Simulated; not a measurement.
(AlAs)7/(InAs)7 zinc blende (110) superlattice on AlAs

A (110) superlattice of 7 layers of AlAs and 7 of InAs (both in the zinc blende type), in-plane lattice that of AlAs; the cell holds Al7As14In7. Offsets are the edge of InAs less that of AlAs.

Levels used, each named beside its values: PBE (plane waves to 420 eV, PAW); HSE06 (plane waves to 420 eV, PAW); HSE06 with spin-orbit coupling (plane waves to 420 eV, PAW). Geometries and values that name no level are of the first. Values not marked SOC have no spin–orbit coupling; PBE gaps are too small against experiment. Its k-point mesh 8×6×1, Fermi–Dirac width 0.01 eV. HSE06 ran on meshes of its own (4×3×1, 4×3×4); its edges and gaps are taken over the mesh and over extra points off it, mostly where PBE has its edges.

* **period**: 30.42 Å
* **in-plane lattice vector**: 4.051 Å
* **strain of bulk InAs held on this lattice, in plane and along the normal**: -7.40 and -7.43 %, then +6.64 %
* **PBE gap of the superlattice over the mesh and listed points off it**: under 0.05 eV
* **HSE06 gap of the superlattice over the mesh and listed points off it**: 0.63 eV
* **HSE06+SOC gap of the superlattice over the mesh and listed points off it**: 0.61 eV
* **valence offset (HSE06+SOC)**: +1.00 eV
* **conduction offset (HSE06+SOC)**: -0.93 eV
* **alignment (HSE06+SOC)**: type I (straddling)

```
CELL_PARAMETERS angstrom
      4.05122     0.00000     0.00000
      0.00000     5.72716     0.00000
      0.00000     0.00000    30.41965
ATOMIC_POSITIONS crystal
  Al 0.00000 0.99222 0.00110
  As 0.50000 0.23503 0.00244
  Al 0.50000 0.48998 0.06785
  As 0.00000 0.73808 0.06718
  Al 0.00000 0.98880 0.13389
  As 0.50000 0.23842 0.13415
  Al 0.50000 0.48880 0.20060
  As 0.00000 0.73872 0.20060
  Al 0.00000 0.98880 0.26731
  As 0.50000 0.23842 0.26705
  Al 0.50000 0.48998 0.33335
  As 0.00000 0.73808 0.33401
  Al 0.00000 0.99222 0.40010
  As 0.50000 0.23503 0.39875
  In 0.50000 0.49365 0.47099
  As 0.00000 0.77668 0.47016
  In 0.00000 0.99623 0.54697
  As 0.50000 0.27654 0.54773
  In 0.50000 0.49717 0.62413
  As 0.00000 0.77700 0.62383
  In 0.00000 0.99662 0.70060
  As 0.50000 0.27628 0.70060
  In 0.50000 0.49717 0.77706
  As 0.00000 0.77700 0.77736
  In 0.00000 0.99623 0.85422
  As 0.50000 0.27654 0.85346
  In 0.50000 0.49365 0.93021
  As 0.00000 0.77668 0.93104
```
